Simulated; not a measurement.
# wurtzite ZnS (P6_3mc) under biaxial stress in the basal plane

Cell and atoms are relaxed with PBEsol to each stress (compression positive); bands and masses by r2SCAN with spin-orbit coupling, rigid bands (plane waves, PAW). Strains are changes of length against the unloaded cell.

```xyz
4
Lattice="3.7821 0.0000 0.0000 -1.8911 3.2754 0.0000 0.0000 0.0000 6.2078" Properties=species:S:1:pos:R:3 pbc="T T T"
Zn     0.0000     2.1836     0.0026
Zn     1.8911     1.0918     3.1065
S      0.0000     2.1836     2.3253
S      1.8911     1.0918     5.4292
```

```csv
stress (GPa),strain c (%),strain basal x (%),gap (eV),mₑ* c,mₑ* basal x,mₕ* c,mₕ* basal x
-4.00,-1.65,2.77,2.666,0.20,0.20,0.38,1.43
-3.00,-1.22,2.03,2.739,0.20,0.21,0.52,1.41
0,0,0,2.848,0.189,0.22,1.50,1.02
1.00,0.39,-0.63,2.853,0.184,0.23,1.54,0.97
2.00,0.77,-1.23,2.852,0.179,0.23,1.55,0.94
3.00,1.14,-1.81,2.842,0.174,0.24,1.55,0.93
```

c is the normal of the loaded plane; basal y strains as basal x. Masses are conductivity masses at 300 K in electron masses.

From the two loads next to zero, find the biaxial modulus and the ratio of out-of-plane to in-plane strain.

Between -3.00 and 1.00 GPa the strain along basal x changes by -2.66 % and that along c by 1.61 %. The modulus is 4.00/0.0266 = 150 GPa and the ratio of the strains -0.61 (PBEsol, atoms relaxed).

How fast does the gap move on either side of zero load?

Under tension, (2.739 − 2.848) eV over -3.00 GPa = 36 meV/GPa, or about -5.4 eV per unit strain; under compression, (2.842 − 2.848) eV over 3.00 GPa = -2 meV/GPa, a change too small to resolve: the gap is nearly flat there. The two slopes part by 38 meV/GPa; gaps are resolved to about 0.01 eV, which allows 7 meV/GPa, so they differ.

Take the carrier density and the relaxation time as fixed, so that ρ ∝ m*. What gauge factor (Δρ/ρ)/ε follows for current along basal x at the loads next to zero?

holes at -3.00 GPa: (1.41/1.02 − 1)/0.0203 ≈ 19. These are means over a finite load; the small-strain gauge factor differs, most where the load has already emptied the upper valleys or bands. Carriers and loads whose mass moves by under 12 % aren't resolved and aren't listed. The change of shape, which adds a term of order 1 to 2, and that of the scattering between valleys or bands are left out.

Masses are those of dilute carriers in rigid bands with one relaxation time, without polarons. Third decimals of gaps are kept for the arithmetic. Every relaxation keeps the wurtzite phase (space group P6_3mc under this load), so a transition, a distortion that breaks the symmetry or fracture can't show.

ZnS (P6_3mc) is not the form stable at room temperature and pressure; it is the high-temperature form, which can persist at room temperature as a metastable one.
